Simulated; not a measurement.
This concerns the surface energy of the Pt(111) slab, the mean of its two faces. Reaction: 6 Pt (fcc) → cell A.

A: a slab of Pt (fcc, Fm-3m) cut along (111), 6 atoms, hexagonal cell of 2.81 Å (6.8 Å²), symmetry P-3m1 within 0.02 Å, 11.5 Å thick under 16 Å of vacuum, in-plane vectors held at the crystal's; planes from bottom to top: Pt × 6; all atoms within 0.5 Å of the crystal's sites, in a cell too small to show a reconstruction; spin state with PBE: run without spin.

Setting: static, neutral cells (PAW) whose structures rest at the PBE level. The program runs with its PAW set soft_1. Other levels take these structures. The lattices are those relaxed with PBE, so at other levels the solids can be strained, which adds to the spread. A dispersion term was computed beside PBE (D3(BJ)) and r2SCAN (D4) only, and is taken off here, so no level shown includes one. The runs are scalar-relativistic, without spin-orbit coupling.

Measured surface energy, not of this face alone: 2.49 J/m² (liquid surface tension extrapolated to 0 K by a phenomenological method; average over faces; as tabulated in Patra and co-workers, 2017, arXiv:1702.08515). It is no value for one ideal face, so it sets the scale and ranks no level.

Q: What do the levels (PBE, LDA, PBEsol, RPBE, r2SCAN) give beside the measured value?

A: 
| Functional | computed (J/m²) | computed less measured |
|---|---|---|
| PBE | 1.51 | -0.98 |
| LDA | 2.13 | -0.36 |
| PBEsol | 1.94 | -0.55 |
| RPBE | 1.26 | -1.23 |
| r2SCAN | 1.75 | -0.74 |

The levels shown span 0.87 J/m², from RPBE (1.26) to LDA (2.13).
